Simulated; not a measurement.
Take C (space group P-3m1, No. 164; a = 2.4554 Å, c = 24.1253 Å; a cell from a computed database, its experimental status unchecked; two AB-stacked graphene layers with a wide vacuum along the Cartesian z axis, which the base's density counts in) as the base.

Level of theory: r2SCAN+rVV10 (PAW; 500 eV plane waves; no SOC).

One change was made to it. Results:

| quantity | base | after |
|---|---|---|
| band gap | zero | zero |
| density | 0.63 g/cm³ | 2.30 g/cm³ |
| shortest interatomic distance | 141.8 pm | 141.7 pm |

**Question.** Which of these changes matches the shifts?
A. pressure 10 GPa
B. pressure 7.5 GPa
C. pressure 0.3 GPa
D. pressure 5 GPa

**Answer.** C, pressure 0.3 GPa. For comparison, the density in the other runs: pressure 7.5 GPa gives 2.56 g/cm³; pressure 5 GPa gives 2.49 g/cm³; pressure 10 GPa gives 2.62 g/cm³.

The cells were solved on a 15×15×2 k-mesh, which is coarse for a semimetal. From pressure 0.3 GPa on, the axis ratios lie over 15 % from the base's, so the cell there is far from its starting form. Load acts through the strain it causes; cell and atoms are relaxed under it. Whether these cells are dynamically stable was not tested. Competing high-pressure phases were not computed. Along this pressure series the vacuum closes between 0 GPa and pressure 0.3 GPa; cells from there on are bulk AB-stacked graphite, so the large jump in density is the loss of the vacuum and not a compression of the material. The base, a bilayer in vacuum, is not the structure that C has at room temperature and ambient pressure; graphite is.
